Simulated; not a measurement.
Consider the following.

```
BeSe
1.0
    0.01989     2.58343     2.54873
    2.58343     0.01989     2.54873
    2.60332     2.60332     0.00000
Be Se
1 1
Direct
  0.00090   0.00090   0.99910
  0.24910   0.24910   0.25090
```

Computed with PBEsol with spin-orbit coupling, rigid bands (plane waves, PAW). Condition of this run: uniaxial stress along [110] of -2 GPa (compression positive) (the target of the relaxation). Cell: cell and atoms relaxed with PBEsol, then loaded as said.

Question: Predict the hole conductivity mass (n e² τ/σ) at 300 K, from the diagonal elements of σ along the cubic axes x, y and z.

Answer: About 0.55 mₑ along each of the three. The mass is not isotropic, though: σ has a large negative xy element under this stress, so holes are heavier along [110] and lighter along [1-10].

Question: What conductivity effective mass do dilute electrons have at 300 K, again from the diagonal elements of σ?

Answer: 0.28 (x), 0.28 (y), 0.78 (z) mₑ.

Question: And the band gap?

Answer: 2.23 eV at this level; semilocal functionals usually fall short of the measured gap.

Rigid bands, one relaxation time for all states, no polarons.
